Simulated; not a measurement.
Starting structure for Br on the 1x1 (100) surface of monoclinic HfO2 (cut with top plane 2 O), one in a 1x1 cell, started at the site 'hollow O-O-O'.

Host crystal: monoclinic HfO2, with a band gap (PBE, scalar-relativistic without spin-orbit coupling).

```
CELL_PARAMETERS angstrom
      5.21201     0.00000     0.00000
      0.00000     5.35246     0.00000
      0.00000     0.00000    28.50000
ATOMIC_POSITIONS crystal
  O  0.18629 0.86339 0.33630
  O  0.31371 0.36339 0.33630
  Hf 0.07292 0.16028 0.37287
  Hf 0.42708 0.66028 0.37287
  O  0.73895 0.90072 0.39944
  O  0.76105 0.40072 0.39944
  O  0.24321 0.43921 0.42373
  O  0.25679 0.93921 0.42373
  Hf 0.55357 0.17504 0.45058
  Hf 0.94643 0.67504 0.45058
  O  0.66702 0.50181 0.48738
  O  0.83298 0.00181 0.48738
  O  0.16702 0.67450 0.51262
  O  0.33298 0.17450 0.51262
  Hf 0.05357 0.00128 0.54942
  Hf 0.44643 0.50128 0.54942
  O  0.74321 0.73711 0.57627
  O  0.75679 0.23711 0.57627
  O  0.23895 0.27559 0.60056
  O  0.26105 0.77559 0.60056
  Hf 0.57292 0.01603 0.62713
  Hf 0.92708 0.51603 0.62713
  O  0.68629 0.31293 0.66370
  O  0.81371 0.81293 0.66370
  Br 0.18629 0.16836 0.70160
```

Level of theory: PBE (plane waves to 420 eV, PAW).

Model: 25-atom slab, 9.3 Å thick at the start under the adsorbate (thin: gaps and levels are the slab's own), 4x4x1 mesh, Fermi-Dirac 0.01 eV, dipole correction, 12 atoms held, the rest relaxed; no symmetry held; spin-polarised, no spin-orbit, no U, no dispersion correction. Held atoms (counted from 1): 1, 2, 3, 4, 5, 6, 7, 8, 9, 10, 11, 12.

Q: Which atoms move most when this structure relaxes, how far, and what energy is gained?

A: the energy falls by 0.43 eV. The run ends with a moment of 1.0 μB a cell. At the end it is bonded to Hf. In PBE it is, or lies within 0.03 eV of, the lowest of the starts that converged. Moves over a fifth of the largest (Å, atoms counted from 1):

```
atom    Δx    Δy    Δz
----  ----  ----  ----
Br25  0.46  1.61  0.13
```

Path of the relaxation:

| step | E − E_final (eV) | largest force component (eV/Å) |
|---|---|---|
| 1 | 0.430 | 1.512 |
| 4 | 0.185 | 0.132 |
| 6 | 0.174 | 0.074 |
| 9 | 0.133 | 0.279 |
| 11 | 0.077 | 0.128 |
| 14 | 0.020 | 0.209 |
| 16 | 0.005 | 0.159 |
| 19 | 0.000 | 0.011 |
